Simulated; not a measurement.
A structure of (LaN)7/(ScAs)7 rock salt (110) superlattice on LaN (ScAs strained in the plane to the lattice of LaN) off equilibrium:

```xyz
28
Lattice="3.7549 0.0000 0.0000 0.0000 5.3092 0.0000 0.0000 0.0000 26.9983" Properties=species:S:1:pos:R:3 pbc="T T T"
La     0.0000     0.0000     0.0000
N      0.0000     2.6546     0.0000
La     1.8775     2.6546     1.8775
N      1.8775     0.0000     1.8775
La     0.0000     0.0000     3.7549
N      0.0000     2.6546     3.7549
La     1.8775     2.6546     5.6324
N      1.8775     0.0000     5.6324
La     0.0000     0.0000     7.5098
N      0.0000     2.6546     7.5098
La     1.8775     2.6546     9.3873
N      1.8775     0.0000     9.3873
La     0.0000     0.0000    11.2647
N      0.0000     2.6546    11.2647
Sc     1.8775     2.6546    13.1932
As     1.8775     0.0000    13.1932
Sc     0.0000     0.0000    15.1726
As     0.0000     2.6546    15.1726
Sc     1.8775     2.6546    17.1521
As     1.8775     0.0000    17.1521
Sc     0.0000     0.0000    19.1315
As     0.0000     2.6546    19.1315
Sc     1.8775     2.6546    21.1110
As     1.8775     0.0000    21.1110
Sc     0.0000     0.0000    23.0904
As     0.0000     2.6546    23.0904
Sc     1.8775     2.6546    25.0699
As     1.8775     0.0000    25.0699
```

All values below come from PBE (plane waves to 420 eV, PAW). Spin–orbit coupling is left out. Its k-point mesh 10×7×2, Fermi–Dirac width 0.05 eV.

Task: What forces act on the atoms (eV/Å, in the order given), and what is the pressure?

Result: 
```tsv
atom	Fx	Fy	Fz
La1	0.000	0.000	3.101
N2	0.000	0.000	-0.648
La3	0.000	0.000	-0.699
N4	0.000	0.000	0.163
La5	0.000	0.000	-0.038
N6	0.000	0.000	0.000
La7	0.000	0.000	0.000
N8	0.000	0.000	0.000
La9	0.000	0.000	0.038
N10	0.000	0.000	0.000
La11	0.000	0.000	0.699
N12	0.000	0.000	-0.163
La13	0.000	0.000	-3.101
N14	0.000	0.000	0.648
Sc15	0.000	0.000	-1.305
As16	0.000	0.000	2.976
Sc17	0.000	0.000	0.225
As18	0.000	0.000	-0.033
Sc19	0.000	0.000	-0.026
As20	0.000	0.000	0.017
Sc21	0.000	0.000	0.000
As22	0.000	0.000	0.000
Sc23	0.000	0.000	0.026
As24	0.000	0.000	-0.017
Sc25	0.000	0.000	-0.225
As26	0.000	0.000	0.033
Sc27	0.000	0.000	1.305
As28	0.000	0.000	-2.976
```

Pressure: 3.23 GPa.
